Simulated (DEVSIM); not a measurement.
Structure: abrupt InP p-n junction, at 400 K.

```csv
layer (left to right),material,thickness (μm),Nd (cm⁻³),Na (cm⁻³),τn (s),τp (s)
1,InP,62.0,-,1.4e15,1.4e-9,1.4e-9
2,InP,22.0,1.4e16,-,1.4e-9,1.4e-9
```

Left contact: ohmic. Right contact: ohmic. Voltage is applied to the left contact. Recombination: SRH at mid-gap, Auger. Mobility is μmin + (μ − μmin)/(1 + (N/Nref)^α).

This is a model device: material constants are rounded textbook-type values typed into the input, and sizes, dopings and lifetimes were drawn at random. Values at 300 K; Nc and Nv go as T^1.5, mobilities as T to minus their exponent, the gap by Varshni's rule with the affinity fixed.

```csv
parameter,InP
gap (eV),1.344
affinity (eV),4.38
permittivity,12.5
Nc (cm⁻³),5.7e17
Nv (cm⁻³),1.1e19
μn (cm²/Vs),5200
μp (cm²/Vs),170
"μn,min",400
"μp,min",10
"Nref,n",3e17
"Nref,p",4.9e17
αn,0.47
αp,0.62
T exponent of μn,2
T exponent of μp,2
Cn (cm⁶/s),9e-31
Cp (cm⁶/s),9e-31
Varshni α (eV/K),0.000363
Varshni β (K),162
```

Model (solved in DEVSIM): 1D drift-diffusion, Boltzmann statistics, complete ionisation; no tunnelling, impact ionisation, image-force lowering or self-heating.

Task: Tabulate band edges, carrier densities and field at -10.0 V on the left contact.

Result: Energies count from the Fermi level of the right contact; mesh points crowd at the junctions.

```csv
x (μm),Ec (eV),Ev (eV),n (cm⁻³),p (cm⁻³),field (V/cm)
0.000,10.987,9.676,320000,1.4e15,≈ 0
0.05124,10.987,9.676,320000,1.4e15,≈ 0
0.2216,10.987,9.676,320000,1.4e15,≈ 0
0.7457,10.987,9.676,320000,1.4e15,≈ 0
3.602,10.987,9.676,320000,1.4e15,≈ 0
11.81,10.987,9.676,320000,1.4e15,≈ 0
35.67,10.987,9.676,320000,1.4e15,≈ 0
56.43,10.987,9.676,160000,1.4e15,≈ 0
60.24,9.111,7.800,7900000,5.8e8,-27000
61.48,4.173,2.862,1.1e7,1.0e8,-52000
61.85,2.080,0.769,1.1e7,3.6e7,-60000
61.99,1.237,-0.075,1.1e7,1.7e7,-63000
62.03,0.998,-0.314,1.4e7,1.3e7,-58000
62.13,0.498,-0.813,4.6e11,630000,-36000
62.71,0.143,-1.169,1.4e16,15000,≈ 0
64.28,0.143,-1.169,1.4e16,30000,≈ 0
69.48,0.143,-1.169,1.4e16,32000,≈ 0
78.73,0.143,-1.169,1.4e16,32000,≈ 0
82.90,0.143,-1.169,1.4e16,32000,≈ 0
83.68,0.143,-1.169,1.4e16,32000,≈ 0
83.91,0.143,-1.169,1.4e16,32000,≈ 0
84.00,0.143,-1.169,1.4e16,32000,≈ 0
```
